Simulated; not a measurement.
BiFeO3 (model structure, Cc, No. 9, 10 atoms in the cell) was calculated with LDA (plane waves, PAW).

Run with plane-wave cutoff 520 eV, 8×8×8 k mesh, Fermi–Dirac smearing 0.01 eV, spin-polarised with opposed moments, scalar-relativistic PAW data made under PBE.

Cell (relaxed at this level):

```yaml
crystal:
  lattice:
    - [5.22778, -0.00001, 0.00000]
    - [-0.00001, 5.20995, 0.10344]
    - [-2.61389, -2.51182, 4.52387]
  atoms:
    - { symbol: Bi, position: [0.02263, 0.04559, 0.49991] }
    - { symbol: Fe, position: [0.72927, 0.22393, 0.93128], spin: 4.2 }
    - { symbol: O, position: [0.96807, 0.39853, 0.33599] }
    - { symbol: O, position: [0.41338, 0.91466, 0.82292] }
    - { symbol: O, position: [0.90010, 0.90980, 0.80490] }
    - { symbol: Bi, position: [0.47727, 0.54559, 0.49991] }
    - { symbol: Fe, position: [0.20201, 0.72393, 0.93128], spin: -4.2 }
    - { symbol: O, position: [0.36791, 0.89853, 0.33598] }
    - { symbol: O, position: [0.90481, 0.40979, 0.80490] }
    - { symbol: O, position: [0.40954, 0.41466, 0.82292] }
```

Predict the band gap and Γ–Γ gap.


- band gap = 0.23 eV (on the SCF k mesh)
- Γ–Γ gap = 0.55 eV

Note: the magnetic order was assumed, not searched for or taken from measurement; the relaxation could raise the start's symmetry but not lower it, so the cell can be a saddle point; without U or exact exchange, gaps and moments of open d shells tend to come out too small.

Spins in the cell block are starting values.

Spin–orbit coupling is not included; it can close the smallest gap of 0.23 eV.

The computed numbers hold no vibrational or temperature effects.

A model structure was made by putting elements into a prototype or built by hand; it is no filed structure, need not be a known phase, and can be a saddle point held by its symmetry.
